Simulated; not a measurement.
Band offset of AlN/ZnO (10-10) on ZnO by the potential line-up, from a (10-10) superlattice of 5 layers of AlN and 5 of ZnO (both in the wurtzite type), in-plane lattice that of ZnO. The bulk AlN behind the band edges is stretched to the same lattice, which makes its gap much smaller than that of unstrained AlN. The superlattice cell holds Al10N10Zn10O10. Offsets are the edge of ZnO less that of AlN.

Levels used, each named beside its values: PBE (plane waves to 420 eV, PAW); HSE06 (plane waves to 420 eV, PAW). Geometries and values that name no level are of the first. No spin–orbit coupling; PBE gaps are too small against experiment. Its k-point mesh 7×5×1, Fermi–Dirac width 0.01 eV. HSE06 ran on meshes of its own (6×4×4); its edges and gaps are taken over the mesh and over extra points off it, mostly where PBE has its edges.

| quantity (eV) | AlN | ZnO |
|---|---|---|
| valence edge over the bulk's mean potential (HSE06) | 2.359 | 1.813 |
| conduction edge over the same (HSE06) | 6.823 | 4.239 |

In the superlattice the mean electrostatic potential energy in ZnO lies -0.102 eV against that in AlN (PBE).

Q: Work out the offsets and the type of alignment.

A: Valence: 1.813 − (2.359) + (-0.102) = -0.65 eV. Conduction: 4.239 − (6.823) + (-0.102) = -2.69 eV. The junction is type II (staggered).
